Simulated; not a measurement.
Evanescent states of MgO (Fm-3m, rock salt, hexagonal cell of 6 atoms, 9.3 Å³ an atom) along the body diagonal of the cubic cell, which is the hexagonal c axis

The numbers are results of r2SCAN (plane waves, PAW), not measurements.

The gap is the functional's own, uncorrected, and κ follows it; spin-orbit coupling is left out. Mid-gap means the computed energy nearest the middle.

Energies count from the valence-band top; κ is the least over a 12×12 mesh across the current.

```csv
E (eV),κ (1/Å),where
0.13,0.109,Γ
0.39,0.184,Γ
0.65,0.231,Γ
0.91,0.265,Γ
1.17,0.292,Γ
1.43,0.313,Γ
1.69,0.329,Γ
1.95,0.341,Γ
2.21,0.350,Γ
2.47,0.355,Γ
2.73,0.358,Γ
2.99,0.358,Γ
3.25,0.354,Γ
3.51,0.348,Γ
3.77,0.339,Γ
4.03,0.326,Γ
4.29,0.309,Γ
4.55,0.287,Γ
4.81,0.259,Γ
5.07,0.222,Γ
5.33,0.171,Γ
5.59,0.080,Γ
```

Task: How thick must the barrier be to attenuate the transmission by 10^8 when the electrodes' Fermi level lies at 1.43 eV, and what attenuation does that film give at 3.25 eV?

Result: d = 8 ln 10 / (2 × 0.313) = 29.4 Å. At 3.25 eV it gives 8 × 0.354/0.313 = 9.0 decades.
